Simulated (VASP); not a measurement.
## Ir: transverse stress against strain

Ir (fcc, Fm-3m, 14.515 Å³/atom and stress up to 0.14 GPa in the relaxed cell, cube axes along x, y and z) under an equal strain ε along x and y, with z held. PBE in VASP (plane waves, PAW), 480 eV, 20×20×20 Γ-centred mesh, Methfessel-Paxton smearing 0.10 eV. Stress is positive for a compressed cell.

Here s stands for strain and y for stress zz.

```csv
strain (%),stress zz (GPa)
-1.50,7.33
-1.00,4.69
-0.50,2.21
0.00,-0.14
0.50,-2.35
1.00,-4.44
1.50,-6.44
3.00,?
```

The 7 complete rows are fitted with a straight line, y against s. Means: s 0, y 0.123. About the means, the sum of products is -32.065 and the sum of squares of s is 7.0000; the slope is their ratio. Least squares gives y = 0.123 - 4.5807·s. Residuals (row less fit): 0.336, -0.014, -0.203, -0.263, -0.183, 0.018, 0.308; standard error 0.265 (degrees of freedom: 5). The slope gives the elastic constant 2C12 = about 460 GPa.

Question: Estimate the missing y (s = 3.00); what did the run itself give?

Answer: y = 0.123 - 4.5807 × 3.0 = -13.619 GPa. The calculation gives -11.87 GPa, 1.749 GPa above the prediction (9.1 % of the range of y in the table with this row filled in). The row lies outside the fitted rows, so this is an extrapolation. From the scatter of the fitted rows alone, a prediction at this place has a standard error of 0.414 GPa, so the miss is 4.2 times that.

A polynomial of degree 2 through the 12 other runs of the series gives -11.67 there, so most of the miss is curvature that the fit leaves out. In a metal these values are sensitive to mesh and smearing; energies are taken to zero smearing, stresses follow the free energy. The runs aren't spin-polarised. Spin-orbit coupling is left out, which can shift these values for the heavy elements here. Rows are the converged runs of the series near zero and its far end; series whose fitted rows scatter by over a few per cent of the range, as at a crossing or softening among them, aren't shown in this form, nor equations of state whose B0' disagrees with the runs' pressures. Most that stay on the fit to the last digits aren't either.
